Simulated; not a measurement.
A structure of (Ga,Si)(N,C) alloy cell Ga3CN3Si (wurtzite start) off equilibrium:

```xyz
16
Lattice="6.4284 0.0000 0.0042 0.0000 5.5251 0.0000 0.0035 0.0000 5.1203" Properties=species:S:1:pos:R:3 pbc="T T T"
Si    -0.0114     1.8572    -0.0364
Ga     3.2588     1.8425     0.0263
Ga     1.5602     4.6105     0.0257
Ga     4.8152     4.6542    -0.0240
Ga     1.5619     0.9147     2.5858
Ga     4.8169     0.8709     2.5361
Ga     3.2606     3.6827     2.5865
Si    -0.0096     3.6680     2.5237
N      0.1219     2.0282     1.7657
N      3.1352     1.8246     1.9789
N      1.4880     4.5314     2.0157
C      4.9225     4.5009     1.9618
N      1.4897     0.9938     4.5758
C      4.9242     1.0242     4.5219
N      3.1369     3.7005     4.5390
N      0.1236     3.4970     4.3258
```

Computed with PBE (plane waves to 420 eV, PAW). No spin–orbit coupling. Its k-point mesh 3×4×4, Fermi–Dirac width 0.01 eV.

Task: What forces act on the atoms (eV/Å, in the order given), and what is the pressure?

Result: 
```json
[
 {"atom": "Si1", "Fx": "0.678", "Fy": "0.375", "Fz": "0.046"},
 {"atom": "Ga2", "Fx": "-0.493", "Fy": "0.449", "Fz": "0.134"},
 {"atom": "Ga3", "Fx": "0.080", "Fy": "-0.165", "Fz": "-0.081"},
 {"atom": "Ga4", "Fx": "-0.043", "Fy": "-0.554", "Fz": "0.172"},
 {"atom": "Ga5", "Fx": "0.080", "Fy": "0.165", "Fz": "-0.081"},
 {"atom": "Ga6", "Fx": "-0.043", "Fy": "0.554", "Fz": "0.172"},
 {"atom": "Ga7", "Fx": "-0.493", "Fy": "-0.449", "Fz": "0.134"},
 {"atom": "Si8", "Fx": "0.678", "Fy": "-0.375", "Fz": "0.046"},
 {"atom": "N9", "Fx": "-0.806", "Fy": "-0.167", "Fz": "0.130"},
 {"atom": "N10", "Fx": "0.628", "Fy": "-0.457", "Fz": "-0.010"},
 {"atom": "N11", "Fx": "-0.245", "Fy": "0.377", "Fz": "-0.163"},
 {"atom": "C12", "Fx": "0.202", "Fy": "0.325", "Fz": "-0.228"},
 {"atom": "N13", "Fx": "-0.245", "Fy": "-0.377", "Fz": "-0.163"},
 {"atom": "C14", "Fx": "0.202", "Fy": "-0.325", "Fz": "-0.228"},
 {"atom": "N15", "Fx": "0.628", "Fy": "0.457", "Fz": "-0.010"},
 {"atom": "N16", "Fx": "-0.806", "Fy": "0.167", "Fz": "0.130"}
]
```

Pressure: 0.42 GPa.
